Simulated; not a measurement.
Consider GaSe in the beta-GaS type structure (space group P6_3/mmc, No. 194; a = 3.769 Å, c = 15.960 Å; layered, stacked along the Cartesian z axis). Axes: x lies along a and z along c of the hexagonal cell.

One thing is altered: uniaxial stress, 5 GPa compression along x, with the cell and atoms free to relax against it.

All numbers come from an electronic-structure code, PBE-D3(BJ), PAW, cutoff 420 eV, no SOC.

Question: Give the band edges at the high-symmetry points of the new zone, measured from its valence-band maximum.

Answer: 
```json
[
 {"point": "Γ", "valence edge (eV)": "0.00", "conduction edge (eV)": "1.27"},
 {"point": "Y", "valence edge (eV)": "-1.71", "conduction edge (eV)": "1.41"},
 {"point": "C₀", "valence edge (eV)": "-2.13", "conduction edge (eV)": "1.43"},
 {"point": "Σ₀", "valence edge (eV)": "-2.13", "conduction edge (eV)": "1.43"},
 {"point": "Z", "valence edge (eV)": "-0.67", "conduction edge (eV)": "1.91"},
 {"point": "A₀", "valence edge (eV)": "-1.91", "conduction edge (eV)": "1.68"},
 {"point": "E₀", "valence edge (eV)": "-1.91", "conduction edge (eV)": "1.68"},
 {"point": "T", "valence edge (eV)": "-1.78", "conduction edge (eV)": "1.67"},
 {"point": "S", "valence edge (eV)": "-1.77", "conduction edge (eV)": "1.08"},
 {"point": "R", "valence edge (eV)": "-2.05", "conduction edge (eV)": "1.43"}
]
```

The gap is 1.08 eV, indirect, Γ → S.

Load acts through the strain it causes; cell and atoms are relaxed under it. Beyond what the load breaks, stability against distortions was not tested. Labels are those of the standard path for the cell's own space group.
